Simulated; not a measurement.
**Response to strain in HfN**

The reference is HfN in the rock salt structure (space group Fm-3m, No. 225; relaxed with 0.1 eV smearing).

```
HfN
1.0
    0.00000     2.23415     2.23415
    2.23415     0.00000     2.23415
    2.23415     2.23415     0.00000
Hf N
1 1
Cartesian
  0.00000   0.00000   0.00000
  2.23415   2.23415   2.23415
```

Strains are applied to the cell and any free atomic positions relax.

Calculations: Kohn–Sham DFT with the LDA functional, run with PAW and 420 eV plane waves, no SOC.

Candidates:
(a) isotropic strain +3.00 %
(b) isotropic strain −2.00 %
(c) isotropic strain −1.50 %
(d) isotropic strain +0.50 %

Notes on the quantities. energy relative to the base: free energy F.

Order them by energy relative to the base, highest first.

(a) isotropic strain +3.00 % (+77 meV/atom), (b) isotropic strain −2.00 % (+40 meV/atom), (c) isotropic strain −1.50 % (+22 meV/atom), (d) isotropic strain +0.50 % (+2.3 meV/atom)

No phonon test of stability was made. All final runs are without spin polarisation. An odd electron count without spin: HfN.
